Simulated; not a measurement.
Consider this model of amorphous Ga$_{28}$O$_{42}$.

```xyz
70
Lattice="9.4359 -0.0184 -0.0713 -0.0184 9.7543 0.3325 -0.0713 0.3325 9.8364" Properties=species:S:1:pos:R:3 pbc="T T T"
Ga     6.5232     6.8857     6.3511
Ga     8.2349     5.2465     9.1795
Ga     0.6655     5.6657     6.8706
Ga     6.1804     9.8948     5.3244
Ga     1.7898     1.4328     2.4864
Ga     7.0241     4.6346     2.4148
Ga     2.2151     4.8493     9.7870
Ga    -0.0503     2.3808     9.8994
Ga     2.6690     0.6529     5.3229
Ga     6.9246     1.7624     8.0248
Ga     2.3482     3.7748     5.2000
Ga     7.6205     8.6454     8.8475
Ga     4.7486     5.5154     4.1403
Ga     2.8079     7.2142     1.9917
Ga     2.6176     7.3036     5.5083
Ga     0.4693     4.2035     2.5709
Ga     0.0237     7.1931     1.5068
Ga     6.0443     7.9702     2.8507
Ga     5.3710     3.3289     0.0806
Ga     9.1301     8.9399     5.8565
Ga     5.0270     6.7321     9.3985
Ga     2.9763     2.0755     8.2338
Ga     4.5903     9.0573     7.8703
Ga     4.6017     2.3401     3.0657
Ga     4.7484     0.1801     0.6754
Ga     0.1529     2.1797     6.8293
Ga     7.7519     4.2180     5.6298
Ga     8.1197     9.8152     2.7527
O      8.2266     0.6224     8.7412
O      8.0140     3.3096     9.0226
O      3.5696     3.7042     9.0568
O      3.4770     5.9444     0.4678
O      7.7434     8.2638     6.9782
O      8.4566     4.6760     1.2931
O      5.7801     3.2843     1.9441
O      8.4294     7.1871     9.6427
O      7.7073     2.4810     6.4209
O      4.9965     7.1322     7.5134
O      3.5965     0.3897     8.7887
O      2.4966     5.4910     6.1522
O      8.1891     4.2175     3.8094
O      0.0104     1.1537     1.7254
O      6.2981     0.1435     2.0292
O      5.7942     8.5106     9.4869
O      3.9162     3.8670     4.0314
O      5.8886     0.4947     6.8420
O      3.2896     8.8260     6.4329
O      0.5145     3.8752     6.0472
O      1.4363     2.9763     3.6532
O      5.9878     8.0492     4.8151
O      8.1047     5.5652     6.9936
O      3.4105     6.8088     3.8992
O      3.5783     1.5127     1.6881
O      4.7500     1.1327     4.4158
O      1.1187     2.1969     8.4549
O      0.7887     5.4160     8.7244
O      4.3976     8.2678     1.8697
O      6.1659     5.2619     9.4707
O      1.9390     9.8567     4.0721
O      5.6169     1.9394     9.3657
O      2.9224     2.2705     6.3168
O      8.0685     7.9475     2.4940
O      6.0470     5.2518     5.4853
O      0.7393     7.3866     5.8241
O      5.8504     6.0399     2.6911
O      1.3158     3.2595     1.0167
O      1.4715     8.3211     1.3787
O      8.0233     0.2050     4.3285
O      0.7903     0.5670     6.2055
O      1.2166     5.8973     2.2974
```

These are PBE, scalar-relativistic without spin-orbit coupling (plane waves to 420 eV, PAW) values and carry that method's errors.

The cell was made by melting and quenching with the CHGNet potential and then relaxed with DFT. O atoms were pushed apart under 1.9 Å during the dynamics, to hinder bonds among them. The hot cell started wider than the set density and was brought back towards it in steps. It is the lowest in DFT energy of 2 quenches. It is a model cell: composition and starting density were chosen by hand, and all elements were melted together. No dispersion term was used. Its density started from a set value of 4.82 and ended at 4.82 g/cm³. Cooling (nominally 88 K/ps over its main leg) ran many orders faster than in experiment, which tends to leave more defects and strain. One small periodic cell is one sample of the glass; other quenches scatter about these values. The volume was held where the preparation left it and the shape relaxed, at a PBE pressure of -2.7 GPa (tension). Stress components on the final sampling reach 2.8 GPa.

Neighbours within Ga-Ga 2.68 Å, Ga-O 2.52 Å, O-O 1.58 Å count as bonded. Two cations that share two anions don't count as bonded, nor two that share one unless they lie closer than Ga-Ga 2.61 Å.

Q: Give the coordination numbers, mean bond lengths and angles.

A: 
```
Quantity                                                          Result
---------------------------------  -------------------------------------
Mean coordination of Ga by anions  4.57 (14 with 4, 12 with 5, 2 with 6)
Mean coordination of O              3.05 (2 with 2, 36 with 3, 4 with 4)
Mean Ga-O bond                     1.954 Å (spread 0.114 Å, 128 counted)
Bond angle at Ga                               mean 107.5°, spread 23.2°
Bond angle at O                                mean 116.0°, spread 14.9°
```

Q: List the pairs of like atoms that count as bonded by the rules above.

A: There are none by these rules.

Q: What Bader charges do the atoms carry, from a run on the zone centre alone?

A: Means (range): Ga +1.86 e (+1.82 to +1.93), O -1.24 e (-1.27 to -1.19).
```json
[
 {"atom": "Ga1", "charge (e)": "+1.86"},
 {"atom": "Ga2", "charge (e)": "+1.93"},
 {"atom": "Ga3", "charge (e)": "+1.87"},
 {"atom": "Ga4", "charge (e)": "+1.85"},
 {"atom": "Ga5", "charge (e)": "+1.85"},
 {"atom": "Ga6", "charge (e)": "+1.85"},
 {"atom": "Ga7", "charge (e)": "+1.85"},
 {"atom": "Ga8", "charge (e)": "+1.88"},
 {"atom": "Ga9", "charge (e)": "+1.84"},
 {"atom": "Ga10", "charge (e)": "+1.87"},
 {"atom": "Ga11", "charge (e)": "+1.88"},
 {"atom": "Ga12", "charge (e)": "+1.84"},
 {"atom": "Ga13", "charge (e)": "+1.84"},
 {"atom": "Ga14", "charge (e)": "+1.87"},
 {"atom": "Ga15", "charge (e)": "+1.87"},
 {"atom": "Ga16", "charge (e)": "+1.86"},
 {"atom": "Ga17", "charge (e)": "+1.82"},
 {"atom": "Ga18", "charge (e)": "+1.87"},
 {"atom": "Ga19", "charge (e)": "+1.86"},
 {"atom": "Ga20", "charge (e)": "+1.87"},
 {"atom": "Ga21", "charge (e)": "+1.82"},
 {"atom": "Ga22", "charge (e)": "+1.86"},
 {"atom": "Ga23", "charge (e)": "+1.85"},
 {"atom": "Ga24", "charge (e)": "+1.85"},
 {"atom": "Ga25", "charge (e)": "+1.90"},
 {"atom": "Ga26", "charge (e)": "+1.85"},
 {"atom": "Ga27", "charge (e)": "+1.86"},
 {"atom": "Ga28", "charge (e)": "+1.85"},
 {"atom": "O29", "charge (e)": "-1.25"},
 {"atom": "O30", "charge (e)": "-1.25"},
 {"atom": "O31", "charge (e)": "-1.24"},
 {"atom": "O32", "charge (e)": "-1.23"},
 {"atom": "O33", "charge (e)": "-1.26"},
 {"atom": "O34", "charge (e)": "-1.26"},
 {"atom": "O35", "charge (e)": "-1.25"},
 {"atom": "O36", "charge (e)": "-1.24"},
 {"atom": "O37", "charge (e)": "-1.22"},
 {"atom": "O38", "charge (e)": "-1.23"},
 {"atom": "O39", "charge (e)": "-1.20"},
 {"atom": "O40", "charge (e)": "-1.24"},
 {"atom": "O41", "charge (e)": "-1.25"},
 {"atom": "O42", "charge (e)": "-1.23"},
 {"atom": "O43", "charge (e)": "-1.24"},
 {"atom": "O44", "charge (e)": "-1.24"},
 {"atom": "O45", "charge (e)": "-1.25"},
 {"atom": "O46", "charge (e)": "-1.25"},
 {"atom": "O47", "charge (e)": "-1.24"},
 {"atom": "O48", "charge (e)": "-1.27"},
 {"atom": "O49", "charge (e)": "-1.24"},
 {"atom": "O50", "charge (e)": "-1.26"},
 {"atom": "O51", "charge (e)": "-1.24"},
 {"atom": "O52", "charge (e)": "-1.23"},
 {"atom": "O53", "charge (e)": "-1.24"},
 {"atom": "O54", "charge (e)": "-1.23"},
 {"atom": "O55", "charge (e)": "-1.25"},
 {"atom": "O56", "charge (e)": "-1.24"},
 {"atom": "O57", "charge (e)": "-1.22"},
 {"atom": "O58", "charge (e)": "-1.25"},
 {"atom": "O59", "charge (e)": "-1.21"},
 {"atom": "O60", "charge (e)": "-1.24"},
 {"atom": "O61", "charge (e)": "-1.24"},
 {"atom": "O62", "charge (e)": "-1.26"},
 {"atom": "O63", "charge (e)": "-1.23"},
 {"atom": "O64", "charge (e)": "-1.23"},
 {"atom": "O65", "charge (e)": "-1.25"},
 {"atom": "O66", "charge (e)": "-1.25"},
 {"atom": "O67", "charge (e)": "-1.19"},
 {"atom": "O68", "charge (e)": "-1.23"},
 {"atom": "O69", "charge (e)": "-1.24"},
 {"atom": "O70", "charge (e)": "-1.25"}
]
```
